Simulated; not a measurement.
## A computed series for NaNbO3: response to strain

Consider NaNbO₃ in the cubic perovskite structure (space group Pm-3m, No. 221; a = 3.948 Å; a model cell). Axes: x, y, z lie along the cube axes.

Strains are applied to the cell and any free atomic positions relax; under biaxial strain the out-of-plane vector relaxes too.

The values are results of r2SCAN (PAW, no SOC), not measurements.

Notes on the quantities. energy relative to the base: free energy F; pressure: mean of the normal stresses, compression positive.

| variant | energy relative to the base | band gap | gap character | pressure | volume per atom |
|---|---|---|---|---|---|
| base | 0 meV/atom | 2.09 eV | indirect, R → Γ | 0.0 kbar | 12.31 Å³ |
| biaxial strain −2.18 %, plane normal [001], relaxed out of plane | +19 meV/atom | 2.17 eV | indirect, A → Γ | 81.2 kbar | 11.87 Å³ |
| biaxial strain −1.73 %, plane normal [001], relaxed out of plane | +12 meV/atom | 2.15 eV | indirect, A → Γ | [?] | 11.96 Å³ |
| biaxial strain −1.10 %, plane normal [001], relaxed out of plane | +4.8 meV/atom | 2.13 eV | indirect, A → Γ | 38.5 kbar | [?] |
| isotropic strain −2.76 % | [?] | 2.30 eV | indirect, R → Γ | 200.6 kbar | 11.32 Å³ |
| isotropic strain −1.06 % | +8.0 meV/atom | 2.17 eV | indirect, R → Γ | 68.2 kbar | 11.92 Å³ |
| uniaxial strain ε_zz = −2.16 % | +8.6 meV/atom | 2.11 eV | indirect, A → Γ | 47.5 kbar | 12.04 Å³ |
| uniaxial strain ε_zz = +1.44 % | +3.4 meV/atom | 2.04 eV | indirect, A → Γ | -26.9 kbar | 12.49 Å³ |
| tensor shear ε_xz = +0.69 % | +0.6 meV/atom | 2.07 eV | indirect, T → Γ | 0.0 kbar | 12.31 Å³ |

Question: Some entries are withheld; estimate them.

Answer: 
- biaxial strain −1.73 %, plane normal [001], relaxed out of plane, pressure: 62.8 kbar
- biaxial strain −1.10 %, plane normal [001], relaxed out of plane, volume per atom: 12.09 Å³
- isotropic strain −2.76 %, energy relative to the base: +58 meV/atom

Whether these cells are dynamically stable was not tested. Many cubic perovskites are stable only at high temperature; tilts and polar distortions were not tested. Labels are those of the standard path for the cell's own space group.
